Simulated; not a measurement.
ZnTe under load (space group R3m), PBEsol with spin-orbit coupling, rigid bands run with an electronic-structure code. Condition of this run: uniaxial stress along [111] of 2 GPa (compression positive) (the target of the relaxation). Band gap 0.92 eV, N_c = 6.16e17 cm⁻³ and N_v = 4.28e18 cm⁻³ at 300 K, conductivity masses of 0.0903 mₑ (electrons) and 0.292 mₑ (holes), both averaged over directions (under this stress holes are much lighter along [111] than across it). Take k_BT = 0.02585 eV.

Question: Find the intrinsic carrier density and the intrinsic Fermi level.

Answer: n_i = √(N_c N_v) exp(−E_g/2k_BT) = 1.62e18 × exp(−17.79) = 3.0e10 cm⁻³. The level lies (k_BT/2) ln(N_v/N_c) = 25 meV from mid-gap (positive towards the conduction band). Each 0.1 eV added to the gap lowers n_i by a factor of 6.9.

Question: A film of it is 5 nm thick. Estimate the confinement energies in an infinite well.

Answer: ħ²π²/(2m t²) = 0.376 eV·nm²/(m/mₑ × t²) gives 167 meV for electrons and 51.5 meV for holes, so the gap would widen to about 1.14 eV. Finite barriers and nonparabolic bands lower this, and with several valleys or bands the heaviest mass along the normal sets the lowest level, not this average.

Question: What thermal injection velocity √(2k_BT/πm) limits a ballistic channel?

Answer: 1.79e7 cm/s for electrons and 9.96e6 cm/s for holes, a ratio of √(m_h/m_e) = 1.80, for dilute carriers.

Rigid bands with the computed gap, which PBEsol puts far too low for ZnTe, so the real n_i is smaller by many orders of magnitude; masses take one relaxation time for all states.
